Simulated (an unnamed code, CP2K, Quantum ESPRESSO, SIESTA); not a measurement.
**One structure in several programs: the (001) slab of La (cut from a parent of space group no. 194; 4 atoms in the cell)**

Self-consistent single point, at a second geometry (atoms moved at random). First geometry:

```yaml
crystal:
  lattice:
    - [3.83541, 0.00000, 0.00000]
    - [-1.91771, 3.32156, 0.00000]
    - [0.00000, 0.00000, 23.03100]
  atoms:
    - { symbol: La, position: [0.00000, 0.00000, 0.69606] }
    - { symbol: La, position: [0.00000, 0.00000, 0.43465] }
    - { symbol: La, position: [0.33333, 0.66667, 0.30394] }
    - { symbol: La, position: [0.66667, 0.33333, 0.56535] }
```

Second geometry:
```yaml
crystal:
  lattice:
    - [3.83541, 0.00000, 0.00000]
    - [-1.91771, 3.32156, 0.00000]
    - [0.00000, 0.00000, 23.03100]
  atoms:
    - { symbol: La, position: [0.00156, 0.99889, 0.69720] }
    - { symbol: La, position: [0.99717, 0.00729, 0.43265] }
    - { symbol: La, position: [0.33261, 0.66700, 0.30413] }
    - { symbol: La, position: [0.66865, 0.32682, 0.56602] }
```

Shared settings, as the unnamed code writes them: kpoints.mp_grid.grid = 10 10 1; scf.occupations.method = gaussian; scf.occupations.width = 0.02 Ry. Potentials and cutoffs stand in the table.

```csv
code,model,ΔF from the first geometry (meV/atom),largest force (eV/Å),cutoff
SIESTA,"GGA PBE, numerical atomic orbitals DZP, PseudoDojo PBE standard norm-conserving potentials (rewritten from UPF to PSML)",-3.5,0.214,grid 300 Ry
CP2K,"PBE, GPW, DZVP-MOLOPT-SR-GTH basis, GTH-PBE potentials (GTH_POTENTIALS)",-3.4,0.218,grid 500 Ry
Quantum ESPRESSO,"PBE, GBRV 1.5 ultrasoft (PBE) pseudopotentials",-2.6,0.216,40 Ry
unnamed code,"PBE, PAW files",-2.5,0.209,default
```

Size of the force on each atom (eV/Å): Sizes of forces hide their directions.

```tsv
code	La1	La2	La3	La4
SIESTA	0.047	0.162	0.021	0.214
CP2K	0.100	0.193	0.075	0.218
Quantum ESPRESSO	0.199	0.196	0.178	0.216
unnamed code	0.208	0.190	0.188	0.209
```

On the unnamed code's run: the two faces of this cut differ, and no dipole correction was used.

The spread over the programs that give each value: ΔF from the first geometry within 1.0 meV/atom; largest force within 0.009 eV/Å.

SIESTA and CP2K use small atom-centred bases, whose incompleteness enters pressures, forces and empty levels differently from a plane-wave cutoff. In the force vectors, SIESTA (by 0.192) and CP2K (by 0.109) lie more than 0.08 eV/Å from the median of the plane-wave programs.

The starting cell comes from a database of computed structures (which also holds hypothetical and non-ambient phases and stackings), without a prior relaxation at this level. The slab is cut from that crystal, and its faces are unrelaxed. Its lattice was rescaled in the plane by a random factor within 2.5 % of one. For this run, on top of that: atoms moved at random.

Keys are those of the unnamed code.
